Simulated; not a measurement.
**A computed series for Cd: response to strain**

Take Cd in the hcp (Mg type) structure (space group P6_3/mmc, No. 194; a = 3.029 Å, c = 5.759 Å; relaxed with 0.1 eV smearing) as the base. Axes: x lies along a and z along c of the hexagonal cell.

Strains are applied to the cell and any free atomic positions relax.

The values are results of Kohn–Sham DFT with the PBE functional, run with PAW and 420 eV plane waves, no spin-orbit coupling, not measurements.

Notes on the quantities. energy relative to the base: free energy F.

```csv
uniaxial strain ε_xx (%),energy relative to the base (meV/atom)
0,0.0
0.5,0.1
1,0.5
1.5,1.1
2,1.9
2.5,?
3,4.1
```

Fit ΔE = Aε² + Bε³ (ε in %) to the rows shown and predict the withheld row.

Least squares on the printed values gives A = 0.516 and B = -0.020 meV/atom (largest residual 0.0 meV/atom); this predicts 2.9 meV/atom, and the run gives 2.9 meV/atom, in agreement.

No phonon test of stability was made.
